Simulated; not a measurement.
B on the Si site + C vacancy in 4H silicon carbide (start: the Si(h) site; C(k) 1.90 Å away; 96-site cell, 2×2×2 shifted sampling). Calculation: PBE, PAW (plane waves to 420 eV). Total energies of the localised charge states, counted from that of charge +1, and their image corrections (point charge with alignment); the host's valence-band maximum lies at 9.362 eV on the cells' energy zero and its gap is 2.23 eV.

```
charge         moment (μB)  E − E(first) (eV)  correction (eV)
------  ------------------  -----------------  ---------------
+1      not spin-polarised              0.000           -0.039
0                      1.0             10.925            0.000
```

### Question
Derive the transition levels above the valence-band maximum and say which of them are thermodynamic.

### Answer
A level is the Fermi energy at which two charges have equal formation energy: ε(q/q′) = [E(q′) + corr(q′) − E(q) − corr(q)] / (q − q′) − E_VBM.
ε(+1/0) = [(10.925 + 0.000) − (0.000 + -0.039)] / 1 − 9.362 = 1.60 eV
Thermodynamic levels at least 0.1 eV inside the gap: (+1/0) at 1.60 eV. They hold to tenths of an eV in this cell. Only the charges listed were compared. At charge +2 the carrier sat in host band states, shallow at most. The geometries come from one start. Flagged in the runs: a host whose relaxation on this sampling wasn't shown to rest.
